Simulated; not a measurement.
Response to strain in TaC

Base system: TaC in the rock salt structure (space group Fm-3m, No. 225; a = 4.4759 Å; relaxed with 0.1 eV smearing). Axes: x, y, z lie along the cube axes.

Strains are applied to the cell and any free atomic positions relax; under biaxial strain the out-of-plane vector relaxes too; under stress the whole cell relaxes.

The values are results of plane-wave PAW DFT at the PBE level (unnamed code 420 eV), no SOC, not measurements.

Notes on the quantities. energy relative to the base: free energy F; pressure: mean of the normal stresses, compression positive.

```tsv
case	space group	energy relative to the base	pressure
base	Fm-3m (No. 225)	0 meV/atom	0.0 GPa
biaxial strain −3.41 %, plane normal [001], relaxed out of plane	I4/mmm (No. 139)	+74 meV/atom	22.6 GPa
biaxial strain +3.53 %, plane normal [001], relaxed out of plane	I4/mmm (No. 139)	+61 meV/atom	-15.2 GPa
biaxial strain +1.43 %, plane normal [110], relaxed out of plane	Immm (No. 71)	+9.3 meV/atom	-6.1 GPa
biaxial strain −4.86 %, plane normal [111], relaxed out of plane	R-3m (No. 166)	(withheld)	(withheld)
biaxial strain −0.13 %, plane normal [111], relaxed out of plane	R-3m (No. 166)	+0.1 meV/atom	0.5 GPa
isotropic strain −3.44 %	Fm-3m (No. 225)	+135 meV/atom	42.4 GPa
isotropic strain +2.12 %	Fm-3m (No. 225)	+43 meV/atom	-17.8 GPa
uniaxial strain ε_yy = +0.54 %	I4/mmm (No. 139)	+0.7 meV/atom	-1.7 GPa
uniaxial stress, 2 GPa tension along z	I4/mmm (No. 139)	+0.2 meV/atom	–
```

Question: Some entries are withheld; estimate them.

Answer: 
- biaxial strain −4.86 %, plane normal [111], relaxed out of plane, energy relative to the base: +113 meV/atom
- biaxial strain −4.86 %, plane normal [111], relaxed out of plane, pressure: 23.6 GPa

A biaxial case was relaxed in a doubled cell and then solved in the primitive one. Beyond what the load breaks, stability against distortions was not tested. The final runs are not spin-polarised. An odd electron count without spin: TaC.
